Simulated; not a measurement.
Base system: TlF (space group Pbcm, No. 57; a = 6.612 Å, b = 6.071 Å, c = 5.169 Å).

(Cell as relaxed with PBE.)

Levels (PAW): PBE (420 eV, no spin-orbit coupling); r2SCAN (500 eV, without spin-orbit coupling).

Each level relaxes its own structure.

```
quantity                   PBE  r2SCAN
---------------  -------------  ------
volume per atom       25.93 Å³       ?
space group      Pbcm (No. 57)       ?
```

Given the PBE results, estimate those of r2SCAN.


- volume per atom, r2SCAN: 21.91 Å³
- space group, r2SCAN: Pbcm (No. 57)

PBE's volume per atom lies 4.02 Å³ above r2SCAN's (18.3 %); the two agree on the space group. The two levels end in clearly different cell shapes (a soft spacing or a collapse), which may drive these differences. Neither level is exact; r2SCAN is the comparison here, not a measurement.

Whether these cells are dynamically stable was not tested.
